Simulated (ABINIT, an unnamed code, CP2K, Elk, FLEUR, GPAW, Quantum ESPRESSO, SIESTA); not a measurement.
## Cl2 (Cmce, 4 atoms in the cell) computed with different codes at matched settings

Self-consistent single point, at a second geometry (lattice scaled by 0.98). First geometry:

```
Cl2
1.0
    3.23254    -2.03751     0.00000
    3.23254     2.03751     0.00000
    0.00000     0.00000     8.32090
Cl
4
Direct
  0.88548   0.11452   0.60475
  0.11452   0.88548   0.39525
  0.61452   0.38548   0.10475
  0.38548   0.61452   0.89525
```

Shared settings, as the unnamed code writes them: kpoints.mp_grid.grid = 9 9 4; scf.occupations.method = fermi_dirac; scf.occupations.width = 0.05 eV. Potentials and cutoffs stand in the table.

```csv
code,model,ΔF from the first geometry (meV/atom),pressure (GPa),largest force (eV/Å),gap on the mesh (eV),cutoff
GPAW,"PBE, GPAW PAW datasets PBE (gpaw-data 1.0.1)",41.8,5.41,1.822,2.576,600 eV
Quantum ESPRESSO,"PBE, SSSP 1.1.2 efficiency (PBE) pseudopotentials",40.0,5.35,1.726,2.597,40 Ry
CP2K,"PBE, GPW, DZVP-MOLOPT-SR-GTH basis, GTH-PBE potentials (GTH_POTENTIALS)",40.2,5.41,1.834,2.463,grid 400 Ry
Elk,"PBE, all-electron FP-LAPW, Elk's shipped species files, default APW+lo basis",–,–,–,2.555,default
FLEUR,"PBE, all-electron FLAPW (FLEUR), scalar-relativistic valence",41.2,–,1.755,2.581,Kmax 4.6 1/bohr
SIESTA,"GGA PBE, numerical atomic orbitals DZP, PseudoDojo PBE standard norm-conserving potentials (rewritten from UPF to PSML)",10.7,2.49,2.644,2.655,grid 300 Ry
ABINIT,"PBE, PAW (JTH v2.0 PBE PAW)",40.9,5.41,1.710,2.571,26 Ha
unnamed code,"PBE, PAW files",40.0,5.35,1.723,2.577,420 eV
```

A dash marks a value that a program does not give, or that is left out as unsure.

Gaps are read on the mesh.

The spread over the programs that give each value: ΔF from the first geometry within 31.1 meV/atom; pressure within 2.92 GPa; largest force within 0.934 eV/Å; gap on the mesh within 0.192 eV.

CP2K and SIESTA use small atom-centred bases, whose incompleteness enters pressures, forces and empty levels differently from a plane-wave cutoff. Elk and FLEUR treat all electrons, but the usual bases taken here (sphere radii, linearisation, local orbitals, empty states) were not tested for convergence, so the values are no reference for the others. The unnamed code's pressure is given at a fixed set of plane waves, as the other plane-wave codes print theirs. In the pressure, SIESTA (by 2.88) lies more than 1 GPa from the median of the plane-wave programs. In the force vectors, GPAW (by 0.106), CP2K (by 0.118) and SIESTA (by 0.928) lie more than 0.08 eV/Å from the median of the plane-wave programs.

The starting cell comes from a database of computed structures (which also holds hypothetical and non-ambient phases and stackings), without a prior relaxation at this level. Its lattice was rescaled by a random factor within 2.5 % of one. For this run, on top of that: lattice scaled by 0.98.

Keys are those of the unnamed code.
